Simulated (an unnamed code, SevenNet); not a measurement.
# Cs2O (R-3m, No. 166): equilibrium lattice constant a by level of theory

No measured value is used here.

```tsv
level (code)	value (Å)
SevenNet-l3i5 (SevenNet)	4.271
LDA (unnamed code)	4.005
PBE (unnamed code)	?
PBE-D4 (unnamed code)	4.201
HSE06 (unnamed code)	4.218
```

Task: Complete the blanks.

Result: 
- PBE (unnamed code), value (Å): 4.250

K meshes differ between the levels. The unnamed code's density-functional and Hartree–Fock values are scalar-relativistic unless marked +SOC, with PAW data made under PBE.

Machine-learned potentials (SevenNet-l3i5) are trained on DFT data, which may include these solids.
